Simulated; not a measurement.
## What strain tensor (xx, yy, zz, yz, xz, xy) = (+0.00, −0.22, +1.26, −0.12, +0.71, −0.92) % does to CsSnI3

Start from CsSnI₃ in the cubic perovskite structure (space group Pm-3m, No. 221; a = 6.271 Å). Axes: x, y, z lie along the cube axes.

Modification: strain tensor (xx, yy, zz, yz, xz, xy) = (+0.00, −0.22, +1.26, −0.12, +0.71, −0.92) %; the atoms relax in the strained cell.

The values are results of DFT with PBE, PAW potentials and a 420 eV plane-wave cutoff, no spin-orbit coupling, not measurements. k-mesh 6×6×6 (Γ-centred); smearing 0.05 eV (Fermi–Dirac).

| quantity | base | changed | shift |
|---|---|---|---|
| volume per atom | 49.33 Å³ | 49.83 Å³ | +0.50 Å³ |
| space group | Pm-3m (No. 221) | P-1 (No. 2) | – |
| energy relative to the base (free energy F) | 0 meV/atom | +0.9 meV/atom | +0.9 meV/atom |
| band gap | 0.45 eV | 0.44 eV | -0.01 eV |
| gap character | – | direct at R | – |
| hole mass | 0.048 mₑ (at R) | 0.052 mₑ (at R) | – |
| valley order (the lowest conduction-band minima on the path, energy above the VBM, named in the base's zone) | R along ⟨111⟩ 0.45 eV | R along [111] 0.44 eV; M along [011] 0.88 eV; M along [101] 0.89 eV; M along [110] 0.90 eV | – |
| stress (xx, yy, zz, yz, xz, xy; compression positive) | – | (0.06, 0.13, -0.31, 0.01, -0.06, 0.08) GPa | – |

With I present, leaving out spin-orbit coupling can change the band edges. Effective masses come from finite differences of ±0.01 Å⁻¹. Stability against distortions was not tested. Many cubic perovskites are stable only at high temperature; tilts and polar distortions were not tested. k-point labels follow each cell's own Brillouin zone.
